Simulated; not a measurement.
The structure below was relaxed with r2SCAN (PAW, no SOC), earlier PAW set, at pressure 30 GPa.

```xyz
3
Lattice="0.0000 2.8757 2.8757 2.8757 0.0000 2.8757 2.8757 2.8757 0.0000" Properties=species:S:1:pos:R:3 pbc="T T T"
Si     0.0000     0.0000     0.0000
Mg     1.4379     1.4379     1.4379
Mg     4.3136     4.3136     4.3136
```

Question: Find the space group and the Wyckoff positions.

Answer: Space group Fm-3m (No. 225); a = b = c = 5.7514 Å, α = β = γ = 90.00°

| atom | site | symmetry | x | y | z |
|---|---|---|---|---|---|
| Si | 4a | m-3m | 0.0000 | 0.0000 | 0.0000 |
| Mg | 8c | -43m | 0.2500 | 0.2500 | 0.2500 |

Load acts through the strain it causes; cell and atoms are relaxed under it. Stability against distortions was not tested. Competing high-pressure phases were not computed. The final runs are not spin-polarised. The cell was made from Mg2Si (space group Fm-3m, No. 225) by this change: pressure 30 GPa.
